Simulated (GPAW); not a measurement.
σxx against uniaxial strain in rock-salt MgO (space group 225): C11 (GPAW, PBE)

```
CELL_PARAMETERS angstrom
      0.00000     2.12742     2.12742
      2.09551     0.00000     2.12742
      2.09551     2.12742     0.00000
ATOMIC_POSITIONS crystal
  Mg 0.00000 0.00000 0.00000
  O  0.50000 0.50000 0.50000
```

Method of the run: PBE, GPAW PAW datasets PBE (gpaw-data 1.0.1) (plane waves; GPAW). Settings: mode = pw; ecut = 1040 eV; xc = PBE; kpts = 16 16 16; mesh shift (steps) = 0 0 0; occupations.name = fermi-dirac; occupations.width = 0.01 eV; nbands = -4; convergence.density = 1e-06 e/electron; convergence.energy = 1e-06 eV/electron; convergence.bands = -2; symmetry.symmorphic = false; symmetry.tolerance = 0.0005; maxiter = 120. The cell above is the first row's. The rows stretch one cube axis (x) by the strain ε and hold the other two. Stress is positive in tension. In all rows fractional positions and the k mesh are held.

| ε (%) | σxx (GPa) |
|---|---|
| -1.5 | ? |
| -1.0 | -2.87 |
| -0.5 | -1.38 |
| 0.0 | 0.02 |
| 0.5 | 1.33 |
| 1.0 | 2.56 |
| 1.5 | 3.72 |
| 2.0 | 4.80 |

The 7 complete rows are fitted with a parabola, σxx against ε. Least squares gives σxx = 0.014 + 2.7160·ε - 0.1624·ε². Residuals (row less fit): -0.006, 0.005, 0.006, -0.001, -0.008, -0.003, 0.004; standard error 0.006 (degrees of freedom: 4). The slope at ε = 0, 2.7160 GPa per cent, gives C11 ≈ 100 × 2.7160 = 272 GPa, for the static lattice.

**Question.** Predict the withheld σxx at ε = -1.5 from the fit, and compare with the calculation.

**Answer.** σxx = 0.014 + 2.7160 × (-1.5) - 0.1624 × (-1.5)² = -4.425 GPa. The calculation gives -4.45 GPa, 0.025 GPa below the prediction (0.3 % of the range of σxx in the table). The row lies outside the fitted rows, so this is an extrapolation. From the scatter of the fitted rows alone, a prediction at this place has a standard error of 0.012 GPa, so the miss is 2.1 times that.

Carrying the step between the two nearest rows on in a straight line would have given -4.36, off by 0.09; series whose last step already gives the withheld value aren't shown. The reference cell has the volume at which an earlier scan in this program and functional put its minimum by a fit. The runs keep the symmetry of the cell, so they don't test it for distortions. The unstrained cell stands at a pressure of -0.02 GPa, and the constants belong to that pressure. By symmetry this strain leaves no force on the atoms; the largest in the rows is 0.000 eV/Å. Cutoffs and mesh are single choices, not tested for convergence of this quantity. Series with a scatter that would blur these digits, or in which a gap closes, are not shown. Strain series were run only where this level's volume lies within 10 % of a first guess from the measured size.
